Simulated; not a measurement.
A run: HfSiO4 with a change (pressure 0.7 GPa); PBE (PAW, scalar-relativistic without spin-orbit coupling), earlier PAW set.

Input:

Input:
```yaml
crystal:
  lattice:
    - [-3.3215349539, 3.3215349539, 3.0063894387]
    - [3.3215349539, -3.3215349539, 3.0063894387]
    - [3.3215349539, 3.3215349539, -3.0063894387]
  atoms:
    - { symbol: O, position: [0.1346773764, 0.3188931161, 0.8157842603] }
    - { symbol: O, position: [0.6153226236, 0.9311068839, 0.6842157397] }
    - { symbol: O, position: [0.2468911442, 0.9311068839, 0.3157842603] }
    - { symbol: O, position: [0.5031088558, 0.3188931161, 0.1842157397] }
    - { symbol: O, position: [0.6811068839, 0.8653226236, 0.1842157397] }
    - { symbol: O, position: [0.0688931161, 0.7531088558, 0.6842157397] }
    - { symbol: O, position: [0.0688931161, 0.3846773764, 0.3157842603] }
    - { symbol: O, position: [0.6811068839, 0.4968911442, 0.8157842603] }
    - { symbol: Si, position: [0.5, 0.5, 0] }
    - { symbol: Si, position: [0.25, 0.75, 0.5] }
    - { symbol: Hf, position: [0.75, 0.25, 0.5] }
    - { symbol: Hf, position: [0, 0, 0] }
basis: { ecutwfc: 420, ecutrho_ratio: 4, xc_grid: 2, fft_grid_basis: typed }
kpoints: { mp_grid: { grid: [6, 6, 6] } }
hamiltonian:
  xc: pbe
  dispersion: none
  pseudopotentials: { paw: { folder: ./paw }, kind: paw }
scf: { occupations: { method: fermi_dirac, width: 0.05 } }
relax: { f_tol: 0.01, max_steps: 60, cell: { stress_tol: 0.02, p_target: 0.7 } }
output: { forces: true, stress: true }
checkpoint: { write: state.ck, write_every: 1000 }
```

Output (explanatory and most iteration lines left out):

```
Relaxation: its limit of steps is 60 (relax.max_steps)
Pseudopotential: O, paw, valence charge 6
Pseudopotential: Si, paw, valence charge 4
Pseudopotential: Hf, paw, valence charge 26
Crystal: 12 atoms, lattice volume = 132.673 Å³
Basis set: ecut = 420 eV, 2547 PW (Γ), exchange–correlation on 80×80×80 points (8 copies of the dense FFT grid, shifted against one another)
Bands: 66, of which v1, the nominal top of the filled ones, is band 54 counted from 1 (53 counted from 0)
Symmetry: 16 space group operations
Space group: I41/amd (ITA 141), of the structure as read, at distance tolerance 5.1e-5 Å
k-points: 30 of 216
Functional: x = pbe(κ = 0.804, μ = 0.2195149727645171), c = pbe(β = 0.06672455060314922)
SCF iter   1: F=—  HF=-37280.901516 eV  |F-HF|=—  |Δ(HF+E_count)|=         —  Δρ=1.09e-1  dr2=2.34e1  ethr=3.10e-3  ⟨swp⟩=6.0  Hψ=7504  notcnv=0
SCF iter   2: F=—  HF=-37275.354356 eV  |F-HF|=—  |Δ(HF+E_count)|=    5.55e0  Δρ=5.21e-2  dr2=5.87e0  ethr=3.10e-3  ⟨swp⟩=3.0  Hψ=4280  notcnv=0  defer=170
SCF 1 converged in 10 iterations: F = -37273.469690 eV  dr2 = 7.04e-9
relax step   1: F+E_penalty+E_count = -37273.46969030 eV  Δ(F+E_penalty+E_count) = +0.000e0 eV  max|allowed force component| = 2.941e-3 eV/Å  Δτ_max = 0.0000 Å  P = +0.285 GPa  Ω = 132.673 Å³  (10 SCF iters, dr2 threshold 1.00e-7 eV, accepted)
[... steps on the carried basis left out ...]
relax step   6: F+E_penalty+E_count = -37273.46893050 eV  Δ(F+E_penalty+E_count) = +1.273e-5 eV  max|allowed force component| = 2.601e-3 eV/Å  Δτ_max = 0.0000 Å  P = +0.700 GPa  Ω = 132.418 Å³  stress off target by 5.19e-3 GPa  SCF on the basis re-selected at this cell (its energy is not comparable with the rows above)  (6 SCF iters)
SCF converged after 6 iterations
Free energy (F): -37273.468931 eV
Internal energy: -37273.468931 eV  (E = F + TS)
E sigma→0 (E₀):  -37273.468931 eV
Fermi energy:    11.677346 eV
--- Forces (eV/Å), atoms counted from 1 ---
  atom   1  O      0.00000000    -0.00260119     0.00152783
  atom   2  O      0.00000000     0.00260119    -0.00152783
  atom   3  O      0.00000000    -0.00260119    -0.00152783
  atom   4  O      0.00000000     0.00260119     0.00152783
  atom   5  O      0.00260119    -0.00000000    -0.00152783
  atom   6  O      0.00260119    -0.00000000     0.00152783
  atom   7  O     -0.00260119     0.00000000     0.00152783
  atom   8  O     -0.00260119     0.00000000    -0.00152783
  atom   9  Si    -0.00000000     0.00000000     0.00000000
  atom  10  Si     0.00000000     0.00000000     0.00000000
  atom  11  Hf    -0.00000000    -0.00000000     0.00000000
  atom  12  Hf    -0.00000000    -0.00000000     0.00000000
--- Stress (GPa, compression-positive) ---
        0.702278       0.000000       0.000000
        0.000000       0.702278       0.000000
        0.000000       0.000000       0.694812
  P = ⅓ Tr σ = 0.6998 GPa (6.998 kbar)
--- Relaxed structure (4 steps of the walk, 4 accepted, 2 SCFs on fresh bases) ---
  cell:  # Å, volume = 132.4176 Å³
    - [-3.319006167706426, 3.319006167706426, 3.0051732437610363]
    - [3.319006167706426, -3.319006167706426, 3.0051732437610363]
    - [3.319006167706426, 3.319006167706426, -3.0051732437610363]
  atoms:
    - { symbol: O, position: [0.13464254064137596, 0.3189238901671547, 0.8157186504742211] }
    - { symbol: O, position: [0.6153574593586241, 0.9310761098328451, 0.6842813495257789] }
    - { symbol: O, position: [0.24679476030706632, 0.9310761098328451, 0.31571865047422115] }
    - { symbol: O, position: [0.5032052396929336, 0.3189238901671547, 0.18428134952577885] }
    - { symbol: O, position: [0.6810761098328452, 0.865357459358624, 0.18428134952577885] }
    - { symbol: O, position: [0.0689238901671548, 0.7532052396929337, 0.6842813495257789] }
    - { symbol: O, position: [0.0689238901671548, 0.38464254064137593, 0.31571865047422115] }
    - { symbol: O, position: [0.6810761098328453, 0.4967947603070665, 0.8157186504742211] }
    - { symbol: Si, position: [0.49999999999999994, 0.49999999999999994, 2.380116708318145e-21] }
    - { symbol: Si, position: [0.25, 0.7499999999999999, 0.5] }
    - { symbol: Hf, position: [0.7499999999999999, 0.25, 0.5] }
    - { symbol: Hf, position: [7.44189542218864e-21, 8.46194544003928e-21, 2.3801167083181513e-21] }
```

With Hf present, leaving out spin-orbit coupling can change the band edges. Load acts through the strain it causes; cell and atoms are relaxed under it. Whether these cells are dynamically stable was not tested. The cell was made from HfSiO$_{4}$ (space group I4_1/amd, No. 141) by this change: pressure 0.7 GPa.
